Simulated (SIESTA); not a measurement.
# Converging the k-point mesh: GaN (R3m, 2 atoms in the cell)

```
CELL_PARAMETERS angstrom
      0.00000     2.24870     2.24870
      2.24870     0.00000     2.24870
      2.24870     2.24870     0.00000
ATOMIC_POSITIONS crystal
  Ga 0.00642 0.00642 0.00642
  N  0.25000 0.25000 0.25000
```

Level of theory: GGA PBE, numerical atomic orbitals DZP, PseudoDojo PBE standard norm-conserving potentials (rewritten from UPF to PSML) (SIESTA).

Base settings: XC.functional = GGA; XC.authors = PBE; potentials = PseudoDojo PBE standard; PAO.BasisSize = DZP; PAO.EnergyShift = 0.01 Ry; MeshCutoff = 400 Ry; kgrid.MonkhorstPack = 4 4 4; OccupationFunction = FD; ElectronicTemperature = 232.09 K; MaxSCFIterations = 150.

The second cell is the first with its lattice scaled by 0.98.

Only quantities that move along the ladder and can be compared are tabulated.

Core times come from one kind of shared machine, to one figure; runs under 30 s give none.

The starting cell has typed, rounded lattice constants, without a prior relaxation at this level. Its lattice was rescaled by up to half a per cent. One atom was moved a little off its site on purpose. Values carry the incompleteness of an atom-centred basis. In the base run, with a pressure of about 9 GPa the cell is away from its equilibrium volume at this level.

Steps (kgrid.MonkhorstPack): 2 2 2; 3 3 3; 4 4 4; 5 5 5; 6 6 6; 7 7 7; 8 8 8; 9 9 9; 10 10 10; 11 11 11; 12 12 12; 13 13 13; 15 15 15; 16 16 16; 18 18 18; 20 20 20; 22 22 22; 27 27 27.

Problem. What is the coarsest kgrid.MonkhorstPack that holds the pressure within 0.05 GPa of the last step, with all finer ones?

Solution. 6 6 6; the step before is off by 0.13 GPa.

Problem. What is the coarsest kgrid.MonkhorstPack that holds the forces within 0.02 eV/Å of the last step, with all finer ones?

Solution. 3 3 3; the step before is off by 0.048 eV/Å.

```csv
kgrid.MonkhorstPack,free energy less the last step's (meV/atom),energy of the compressed cell less the first (meV/atom),pressure (GPa),largest difference of a force vector from the last step's (eV/Å),gap on the mesh (eV),core time / last (rough)
2 2 2,869.33,84.69,12.38,0.048,1.548,–
3 3 3,149.14,64.57,8.49,0.007,1.725,–
4 4 4,31.96,64.29,8.67,0.002,1.773,–
5 5 5,7.85,63.52,8.62,0.001,1.788,–
6 6 6,2.46,63.76,8.74,0.001,1.792,–
7 7 7,0.66,63.80,8.73,0.000,1.793,–
8 8 8,0.23,63.81,8.74,0.000,1.794,–
9 9 9,0.07,63.85,8.75,0.000,1.794,0.08
10 10 10,0.03,63.85,8.75,0.000,1.794,–
11 11 11,0.01,63.86,8.75,0.000,1.794,0.1
12 12 12,0.00,63.87,8.75,0.000,1.794,0.09
13 13 13,0.00,63.87,8.75,0.000,1.794,0.1
15 15 15,0.00,63.87,8.75,0.000,1.794,0.1
16 16 16,0.00,63.87,8.75,0.000,1.794,0.2
18 18 18,0.00,63.87,8.75,0.000,1.794,0.4
20 20 20,0.00,63.87,8.75,0.000,1.794,0.5
22 22 22,0.00,63.87,8.75,0.000,1.794,0.7
27 27 27,0.00,63.87,8.75,0.000,1.794,1
```

The energy difference between the two cells stays within 1 meV/atom of the last step's from 3 3 3 on, the total only from 7 7 7 on: much of the error is common to both cells and cancels.
